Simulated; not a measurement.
Results of PBEsol (PAW) for fluorite AuAl2.

Settings: plane-wave cutoff 520 eV, 18×18×18 k mesh, Fermi–Dirac smearing of a width set by the program, scalar-relativistic PAW data made under PBE.

Computed at the level's own relaxed cell.

```
Al2Au
1.0
    0.00000     3.00151     3.00151
    3.00151     0.00000     3.00151
    3.00151     3.00151     0.00000
Al Au
2 1
Direct
  0.25000   0.25000   0.25000
  0.75000   0.75000   0.75000
  0.00000   0.00000   0.00000
```

**Question.** Give the elastic tensor (Voigt notation, GPa, ions relaxed, in the Cartesian axes of the cell as printed).

**Answer.** 
```
  153.5    95.9    95.9     0.0     0.0     0.0
   95.9   153.5    95.9     0.0     0.0     0.0
   95.9    95.9   153.5     0.0     0.0     0.0
    0.0     0.0     0.0    52.1     0.0     0.0
    0.0     0.0     0.0     0.0    52.1     0.0
    0.0     0.0     0.0     0.0     0.0    52.1
```

Spin–orbit coupling is not included; it can shift volumes and moduli of such heavy elements.
